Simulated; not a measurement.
Starting structure for a constructed model of the (111) surface of fcc Rh, p(2x2) surface alloy, Au on one Rh site of the top plane (bottom of the slab: a bare face, its two planes held).

```yaml
crystal:
  lattice:
    - [5.41644, 0.00000, 0.00000]
    - [-2.70822, 4.69077, 0.00000]
    - [0.00000, 0.00000, 27.50000]
  atoms:
    - { symbol: Rh, position: [0.16667, 0.83333, 0.29914] }
    - { symbol: Rh, position: [0.16667, 0.33333, 0.29914] }
    - { symbol: Rh, position: [0.66667, 0.83333, 0.29914] }
    - { symbol: Rh, position: [0.66667, 0.33333, 0.29914] }
    - { symbol: Rh, position: [0.33333, 0.66667, 0.37955] }
    - { symbol: Rh, position: [0.33333, 0.16667, 0.37955] }
    - { symbol: Rh, position: [0.83333, 0.66667, 0.37955] }
    - { symbol: Rh, position: [0.83333, 0.16667, 0.37955] }
    - { symbol: Rh, position: [0.50000, 0.50000, 0.45996] }
    - { symbol: Rh, position: [0.50000, 0.00000, 0.45996] }
    - { symbol: Rh, position: [0.00000, 0.50000, 0.45996] }
    - { symbol: Rh, position: [0.00000, 0.00000, 0.45996] }
    - { symbol: Rh, position: [0.66667, 0.33333, 0.54037] }
    - { symbol: Rh, position: [0.66667, 0.83333, 0.54037] }
    - { symbol: Rh, position: [0.16667, 0.33333, 0.54037] }
    - { symbol: Rh, position: [0.16667, 0.83333, 0.54037] }
    - { symbol: Rh, position: [0.83333, 0.16667, 0.62078] }
    - { symbol: Rh, position: [0.83333, 0.66667, 0.62078] }
    - { symbol: Rh, position: [0.33333, 0.16667, 0.62078] }
    - { symbol: Rh, position: [0.33333, 0.66667, 0.62078] }
    - { symbol: Au, position: [0.00000, 0.00000, 0.70086] }
    - { symbol: Rh, position: [0.00000, 0.50000, 0.70086] }
    - { symbol: Rh, position: [0.50000, 0.00000, 0.70086] }
    - { symbol: Rh, position: [0.50000, 0.50000, 0.70086] }
```

These are PBE (plane waves to 420 eV, PAW) values and carry that method's errors.

Slab: 24 atoms, 11.0 Å thick at the start; k 8x8x1, smearing 0.1 eV, dipole-corrected; 8 atoms held, the rest relaxed; held to the start's symmetry, so lower structures may exist; no spin, no spin-orbit, no U. Held atoms (counted from 1): 1, 2, 3, 4, 5, 6, 7, 8.

Question: Which atoms move most when this structure relaxes, how far, and what energy is gained?

Answer: the energy falls by 0.22 eV. It is one candidate, not shown to be the stable structure of the face. Moves over a fifth of the largest (Å, atoms counted from 1):

```
atom    Δx    Δy    Δz
----  ----  ----  ----
Au21  0.00  0.00  0.25
```

Path of the relaxation:

```
step  E − E_final (eV)  largest force component (eV/Å)
----  ----------------  ------------------------------
1                0.222                           1.718
2                0.009                           0.173
3                0.000                           0.037
4                0.000                           0.007
```
